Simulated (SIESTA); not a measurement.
# Several settings converged on a (110) slab of CuAu (cut from a parent of space group no. 123; 6 atoms in the cell)

```yaml
crystal:
  lattice:
    - [3.68835, 0.00000, 0.00000]
    - [0.00000, 3.97960, 0.00000]
    - [0.00000, 0.00000, 17.97959]
  atoms:
    - { symbol: Cu, position: [0.00000, 0.75000, 0.38933] }
    - { symbol: Au, position: [0.50000, 0.25000, 0.38933] }
    - { symbol: Cu, position: [0.00000, 0.25000, 0.50000] }
    - { symbol: Au, position: [0.50000, 0.75000, 0.50000] }
    - { symbol: Cu, position: [0.00000, 0.75000, 0.61067] }
    - { symbol: Au, position: [0.50000, 0.25000, 0.61067] }
```

Base method: GGA PBEsol, numerical atomic orbitals DZP, PseudoDojo PBEsol standard norm-conserving potentials (rewritten from UPF to PSML) run with SIESTA.

Base settings: XC.functional = GGA; XC.authors = PBEsol; potentials = PseudoDojo PBEsol standard; PAO.BasisSize = DZP; PAO.EnergyShift = 0.005 Ry; MeshCutoff = 400 Ry; kgrid.MonkhorstPack = 4 4 1; OccupationFunction = FD; ElectronicTemperature = 0.1 eV; MaxSCFIterations = 150.

Core times come from one kind of shared machine, to one figure; runs under 30 s give none. Below each ladder's last step, the differences between these times are noise and don't show which setting is cheaper.

**The vacuum**

The mesh stays at the base's, so the ladder's end is converged at best in this setting alone.

Only quantities that move along the ladder and can be compared are tabulated; forces are left out, as grid noise moves with the cell.

```csv
vacuum between outermost atoms (Å),free energy less the last step's (meV/atom)
3.0,-122.90
4.0,-29.19
5.0,-4.41
6.0,0.75
7.0,0.07
10.0,0.01
14.0,0.07
20.0,-0.02
30.0,0.00
```

Smallest vacuum between outermost atoms (Å) that holds the free energy within 2 meV/atom of the last step, with all finer ones: 6.0; the step before is off by 4.4 meV/atom.

**The k-point mesh**

Only quantities that move along the ladder and can be compared are tabulated.

| kgrid.MonkhorstPack | free energy less the last step's (meV/atom) | largest difference of a force vector from the last step's (eV/Å) | core time / last (rough) |
|---|---|---|---|
| 2 2 1 | 118.76 | 0.284 | 0.4 |
| 4 3 1 | 8.51 | 0.093 | 0.3 |
| 4 4 1 | 14.08 | 0.079 | 0.4 |
| 6 5 1 | 9.32 | 0.005 | 0.4 |
| 8 7 1 | -0.79 | 0.003 | 0.3 |
| 10 10 1 | 0.10 | 0.006 | – |
| 14 13 1 | 0.15 | 0.005 | 0.4 |
| 23 21 1 | 0.00 | 0.000 | 1 |

Coarsest kgrid.MonkhorstPack that holds the forces within 0.02 eV/Å of the last step, with all finer ones: 6 5 1, at about 0.4 of the last step's time; the step before is off by 0.079 eV/Å.

Coarsest kgrid.MonkhorstPack that holds the free energy within 2 meV/atom of the last step, with all finer ones: 8 7 1, at about 0.3 of the last step's time; the step before is off by 9.3 meV/atom.

**The cutoff of the real-space grid**

The k-point mesh stays at the base's, so the ladder's end is converged at best in this setting alone.

Only quantities that move along the ladder and can be compared are tabulated.

```tsv
MeshCutoff	free energy less the last step's (meV/atom)	largest difference of a force vector from the last step's (eV/Å)	core time / last (rough)
200 Ry (208 Ry used)	-5.74	0.007	–
240 Ry (263 Ry used)	-3.11	0.008	–
280 Ry (315 Ry used)	-1.68	0.004	–
340 Ry (342 Ry used)	-1.08	0.004	–
400 Ry (402 Ry used)	-0.73	0.007	0.4
480 Ry (492 Ry used)	-0.49	0.005	0.3
600 Ry (623 Ry used)	-0.14	0.001	0.3
800 Ry (832 Ry used)	0.00	0.000	1
```

Coarsest MeshCutoff that holds the forces within 0.005 eV/Å of the last step, with all finer ones: 600 Ry (623 Ry used), at about 0.3 of the last step's time; the step before is off by just over 0.005 eV/Å.

Coarsest MeshCutoff that holds the free energy within 5 meV/atom of the last step, with all finer ones: 240 Ry (263 Ry used); the step before is off by 5.7 meV/atom.

On the base run: the starting cell has typed, rounded lattice constants, without a prior relaxation at this level. The slab is cut from that crystal, and its faces are unrelaxed. Its lattice was rescaled by up to half a per cent. Spin polarisation is off. Values carry the incompleteness of an atom-centred basis. Without a gap this mesh is coarse (it stands for a supercell whose shortest in-plane vector is 15 Å).
